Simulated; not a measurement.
## Carrier properties of CsPbCl3 under load (space group R-3m)

Data:

```xyz
5
Lattice="5.6791 0.3761 0.3761 0.3761 5.6791 0.3761 0.3761 0.3761 5.6791" Properties=species:S:1:pos:R:3 pbc="T T T"
Cs     0.0000     0.0000     0.0000
Pb     3.2157     3.2157     3.2157
Cl     0.3761     3.0276     3.0276
Cl     3.0276     0.3761     3.0276
Cl     3.0276     3.0276     0.3761
```

These are PBEsol with spin-orbit coupling, rigid bands (plane waves, PAW) values and carry that method's errors. Condition of this run: uniaxial stress along [111] of -2 GPa (compression positive) (the target of the relaxation). Cell: the cubic perovskite phase without octahedral tilts (the high-temperature phase; CsPbCl3 is tilted at room temperature), cell and atoms relaxed with PBEsol, then loaded as said, which is a pull along [111].

The band gap is 0.77 eV and the electron conductivity mass (300 K, dilute) is 0.197 mₑ. The hole conductivity mass (300 K, dilute) is 0.180 mₑ, the effective density of states N_c (300 K) is 2.0e18 cm⁻³ and the effective density of states N_v (300 K) is 1.8e18 cm⁻³. The density-of-states mass, electrons is 0.186 mₑ. The density-of-states mass, holes is 0.169 mₑ, the Seebeck coefficient, n-type 1e19 cm⁻³, 300 K is -112 μV/K and the Seebeck coefficient, p-type 1e19 cm⁻³, 300 K is 105 μV/K.

Rigid bands; masses and Seebeck coefficients take one relaxation time τ for all states and one kind of carrier; polarons and phonon drag are left out.
